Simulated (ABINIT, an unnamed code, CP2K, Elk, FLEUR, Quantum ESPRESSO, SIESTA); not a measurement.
CaBr2 (P1, 6 atoms in the cell) computed with different codes at matched settings

Self-consistent single point, at a second geometry (atoms moved at random). First geometry:

```yaml
crystal:
  lattice:
    - [6.65497, 0.00000, 0.00000]
    - [0.00000, 6.90553, 0.00000]
    - [0.00000, 0.00000, 4.36577]
  atoms:
    - { symbol: Ca, position: [0.00000, 0.00000, 0.00000] }
    - { symbol: Ca, position: [0.50000, 0.50000, 0.50000] }
    - { symbol: Br, position: [0.27545, 0.32747, 0.00000] }
    - { symbol: Br, position: [0.72455, 0.67253, 0.00000] }
    - { symbol: Br, position: [0.77545, 0.17253, 0.50000] }
    - { symbol: Br, position: [0.22455, 0.82747, 0.50000] }
```

Second geometry:
```
CELL_PARAMETERS angstrom
      6.65497     0.00000     0.00000
      0.00000     6.90553     0.00000
      0.00000     0.00000     4.36577
ATOMIC_POSITIONS crystal
  Ca 0.99702 0.99795 0.99233
  Ca 0.48905 0.49332 0.50773
  Br 0.27664 0.32638 0.99499
  Br 0.72619 0.68213 0.99903
  Br 0.77823 0.17362 0.49756
  Br 0.23286 0.82660 0.50835
```

Shared settings, as the unnamed code writes them: kpoints.mp_grid.grid = 2 2 3; scf.occupations.method = fixed. Potentials and cutoffs stand in the table.

```csv
code,model,ΔF from the first geometry (meV/atom),pressure (GPa),largest force (eV/Å),gap on the mesh (eV),cutoff
CP2K,"PBEsol, GPW, DZVP-MOLOPT-SR-GTH basis, GTH-PBE potentials (GTH_POTENTIALS)",8.6,-0.35,0.505,4.302,grid 500 Ry
Elk,"PBEsol, all-electron FP-LAPW, Elk's shipped species files, LAPW+lo basis",7.8,–,–,4.395,rgkmax 7.5
unnamed code,"PBEsol, PAW files made with PBE",7.7,-0.88,0.452,4.400,default
Quantum ESPRESSO,"PBEsol, GBRV 1.5 ultrasoft (PBESOL) pseudopotentials",7.8,-0.89,0.452,4.399,40 Ry
FLEUR,"PBEsol, all-electron FLAPW (FLEUR), scalar-relativistic valence",7.9,–,–,4.402,Kmax 3.9 1/bohr
SIESTA,"GGA PBEsol, numerical atomic orbitals TZP, PseudoDojo PBEsol standard norm-conserving potentials (rewritten from UPF to PSML)",12.6,1.70,0.756,4.102,grid 300 Ry
ABINIT,"PBEsol, norm-conserving pseudopotentials (PseudoDojo nc-sr-04 PBEsol standard)",7.7,-0.90,0.451,4.399,68 Ry
```

Size of the force on each atom (eV/Å): Sizes of forces hide their directions.

| code | Ca1 | Ca2 | Br3 | Br4 | Br5 | Br6 |
|---|---|---|---|---|---|---|
| CP2K | 0.193 | 0.505 | 0.214 | 0.442 | 0.049 | 0.264 |
| unnamed code | 0.165 | 0.452 | 0.172 | 0.401 | 0.047 | 0.245 |
| Quantum ESPRESSO | 0.165 | 0.452 | 0.172 | 0.403 | 0.047 | 0.247 |
| SIESTA | 0.410 | 0.756 | 0.452 | 0.655 | 0.164 | 0.394 |
| ABINIT | 0.164 | 0.451 | 0.171 | 0.402 | 0.047 | 0.246 |

A dash marks a value that a program does not give, or that is left out as unsure.

Gaps are read on the mesh.

The spread over the programs that give each value: ΔF from the first geometry within 4.9 meV/atom; pressure within 2.60 GPa; largest force within 0.305 eV/Å; gap on the mesh within 0.300 eV.

CP2K and SIESTA use small atom-centred bases, whose incompleteness enters pressures, forces and empty levels differently from a plane-wave cutoff. Elk and FLEUR treat all electrons, but the usual bases taken here (sphere radii, linearisation, local orbitals, empty states) were not tested for convergence, so the values are no reference for the others. The unnamed code's pressure is given at a fixed set of plane waves, as the other plane-wave codes print theirs. In the pressure, SIESTA (by 2.59) lies more than 1 GPa from the median of the plane-wave programs. In the gap, SIESTA (by 0.297) lies more than 0.12 eV from the median of the plane-wave programs. In the force vectors, SIESTA (by 0.315) lies more than 0.08 eV/Å from the median of the plane-wave programs.

The starting cell comes from a database of computed structures (which also holds hypothetical and non-ambient phases and stackings), without a prior relaxation at this level. For this run, on top of that: atoms moved at random.

Keys are those of the unnamed code.
